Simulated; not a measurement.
**(CdS)3/(CdSe)15 zinc blende (111) superlattice on CdS (CdS and CdSe held in this type, which need not be the stable form)**

A (111) superlattice of 3 double layers of CdS and 15 of CdSe (both in the zinc blende type), in-plane lattice that of CdS; the cell holds Cd18S3Se15 (CdS and CdSe held in this type, which need not be the stable form). Offsets are the edge of CdSe less that of CdS.

Levels used, each named beside its values: PBE (plane waves to 420 eV, PAW); HSE06 (plane waves to 420 eV, PAW). Geometries and values that name no level are of the first. No spin–orbit coupling; PBE gaps are too small against experiment. Its k-point mesh 9×9×1, Fermi–Dirac width 0.01 eV. HSE06 ran on meshes of its own (6×6×2); its edges and gaps are taken over the mesh and over extra points off it, mostly where PBE has its edges.

| Item | Value |
|---|---|
| period | 65.91 Å |
| in-plane lattice vector | 4.191 Å |
| strain of bulk CdSe held on this lattice, in plane and along the normal | -4.35 %, then +3.69 % |
| PBE gap of the superlattice over the mesh and listed points off it | 0.38 eV |
| slope of the mean potential energy in CdS | +1.7 MV/cm × e |
| slope of the mean potential energy in CdSe | -0.3 MV/cm × e |
| valence offset, CdSe less CdS (PBE) | +0.63 eV |
| conduction offset, CdSe less CdS (PBE) | -0.01 eV |
| valence offset, CdSe less CdS (HSE06 edges on the PBE line-up) | +0.70 eV |
| conduction offset, CdSe less CdS (HSE06 edges on the PBE line-up) | -0.03 eV |

```yaml
crystal:
  lattice:
    - [4.19080, 0.00000, 0.00000]
    - [-2.09540, 3.62934, 0.00000]
    - [0.00000, 0.00000, 65.90502]
  atoms:
    - { symbol: Cd, position: [0.00000, 0.00000, 0.00118] }
    - { symbol: S, position: [0.00000, 0.00000, 0.03990] }
    - { symbol: Cd, position: [0.33333, 0.66667, 0.05302] }
    - { symbol: S, position: [0.33333, 0.66667, 0.09185] }
    - { symbol: Cd, position: [0.66667, 0.33333, 0.10495] }
    - { symbol: S, position: [0.66667, 0.33333, 0.14379] }
    - { symbol: Cd, position: [0.00000, 0.00000, 0.15689] }
    - { symbol: Se, position: [0.00000, 0.00000, 0.19739] }
    - { symbol: Cd, position: [0.33333, 0.66667, 0.21328] }
    - { symbol: Se, position: [0.33333, 0.66667, 0.25365] }
    - { symbol: Cd, position: [0.66667, 0.33333, 0.26954] }
    - { symbol: Se, position: [0.66667, 0.33333, 0.30992] }
    - { symbol: Cd, position: [0.00000, 0.00000, 0.32582] }
    - { symbol: Se, position: [0.00000, 0.00000, 0.36620] }
    - { symbol: Cd, position: [0.33333, 0.66667, 0.38210] }
    - { symbol: Se, position: [0.33333, 0.66667, 0.42248] }
    - { symbol: Cd, position: [0.66667, 0.33333, 0.43838] }
    - { symbol: Se, position: [0.66667, 0.33333, 0.47875] }
    - { symbol: Cd, position: [0.00000, 0.00000, 0.49466] }
    - { symbol: Se, position: [0.00000, 0.00000, 0.53503] }
    - { symbol: Cd, position: [0.33333, 0.66667, 0.55094] }
    - { symbol: Se, position: [0.33333, 0.66667, 0.59131] }
    - { symbol: Cd, position: [0.66667, 0.33333, 0.60722] }
    - { symbol: Se, position: [0.66667, 0.33333, 0.64760] }
    - { symbol: Cd, position: [0.00000, 0.00000, 0.66350] }
    - { symbol: Se, position: [0.00000, 0.00000, 0.70388] }
    - { symbol: Cd, position: [0.33333, 0.66667, 0.71978] }
    - { symbol: Se, position: [0.33333, 0.66667, 0.76016] }
    - { symbol: Cd, position: [0.66667, 0.33333, 0.77606] }
    - { symbol: Se, position: [0.66667, 0.33333, 0.81644] }
    - { symbol: Cd, position: [0.00000, 0.00000, 0.83234] }
    - { symbol: Se, position: [0.00000, 0.00000, 0.87272] }
    - { symbol: Cd, position: [0.33333, 0.66667, 0.88862] }
    - { symbol: Se, position: [0.33333, 0.66667, 0.92900] }
    - { symbol: Cd, position: [0.66667, 0.33333, 0.94490] }
    - { symbol: Se, position: [0.66667, 0.33333, 0.98526] }
```
